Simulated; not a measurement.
## Response to strain and stress in InP

Take InP in the zinc blende structure (space group F-43m, No. 216) as the base.

```yaml
crystal:
  lattice:
    - [0.00000, 2.97977, 2.97977]
    - [2.97977, 0.00000, 2.97977]
    - [2.97977, 2.97977, 0.00000]
  atoms:
    - { symbol: P, position: [0.75000, 0.75000, 0.75000] }
    - { symbol: In, position: [0.00000, 0.00000, 0.00000] }
```

Cartesian axes are those of the cell as printed.

Atoms relax in every strained cell; under biaxial strain the out-of-plane vector relaxes, under stress the whole cell.

Method: PBE/PAW, without spin-orbit coupling.

Task: Which space group does the crystal have under each of these strains?
A) tensor shear ε_xy = −1.59 %
B) tensor shear ε_yz = −0.50 %
C) biaxial strain −2.22 %, plane normal [001]
D) biaxial strain −1.70 %, plane normal [111]
E) isotropic strain −4.11 %

Result: biaxial strain −2.22 %, plane normal [001]: I-4m2 (No. 119); tensor shear ε_yz = −0.50 %: Imm2 (No. 44); tensor shear ε_xy = −1.59 %: Imm2 (No. 44); isotropic strain −4.11 %: F-43m (No. 216); biaxial strain −1.70 %, plane normal [111]: R3m (No. 160)

Relaxations keep the symmetry of their start, so a distortion to a lower symmetry or another phase is not found. So far from ambient conditions the real material may have changed phase.
